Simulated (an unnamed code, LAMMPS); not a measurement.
**Ge well of 9 atomic layers along [001] in random Si0.2Ge0.8, interfaces graded over 8 layers**

Cell 17.11 × 17.11 × 51.52 Å, Si102Ge546, 648 atoms. Prepared with Tersoff's 1989 multicomponent potential (SiCGe.tersoff) run with LAMMPS: minimisation. 

That structure was relaxed on with PBE, support functions at accuracy medium on the grid of 370 eV run with the unnamed code. Basis: localised support functions (accuracy medium) on a full density matrix. k-points: zone centre alone; occupations: Fermi-Dirac, 0.010 eV; spin polarisation not allowed. No spin-orbit coupling.

What does DFT change in the classical structure?

The energy falls by 0.4 meV an atom over 3 steps; atoms move by 0.020 Å root mean square, 0.05 Å at most. The cell was held fixed in both, so a change of lattice constant doesn't show: Tersoff's potential is under 3.4 GPa of tension in this cell, PBE nearly free of pressure.
| quantity | classical minimum | after DFT steps |
|---|---|---|
| 4-fold atoms (%) | 100.0 | 100.0 |
| spread of bond angles (°) | 0.7 | 1.0 |
